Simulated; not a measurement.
The parent structure is ZnSiP$_{2}$ in the chalcopyrite structure (space group I-42d, No. 122; a = 5.419 Å, c = 10.539 Å).

Levels (PAW): PBE (420 eV, no spin-orbit coupling); HSE06 (420 eV, no spin-orbit coupling).

The geometry is relaxed with PBE.

PBE lowest conduction level above the VBM at special points: Γ 1.36 eV; M 1.56 eV; S 1.67 eV

### Question
How does going to HSE06 change the lowest conduction level above the VBM at special points?

### Answer
The lowest conduction level above the VBM at special points changes from Γ 1.36 eV; M 1.56 eV; S 1.67 eV to Γ 2.03 eV; M 2.24 eV; S 2.41 eV.

Single points use the geometry relaxed with PBE. The levels and masses belong to the bands next to the band gap. Stability against distortions was not tested.
